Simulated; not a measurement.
## Energy of TiSi (space group No. 221) less that of TiSi (space group No. 62), by level of theory

TiSi in space group No. 221 is a hypothetical CsCl-type cell. No measured value is used here.

```tsv
level (code)	value (meV/atom)
PBE	503
PBEsol	502
PBE-D3(BJ)	508
r²SCAN	573
HSE06	?
PBE0	?
```

Q: Fill in the missing entries.

A: 
- HSE06, value (meV/atom): 636
- PBE0, value (meV/atom): 669

HSE06, PBE0: hybrids on metals are sensitive to the k mesh and can open a false gap. Values are at the level's own relaxed cell; HSE06 at the r²SCAN cell; PBE0 at the r²SCAN cell. The program's density-functional and Hartree–Fock values are scalar-relativistic unless marked +SOC, with PAW data made under PBE.
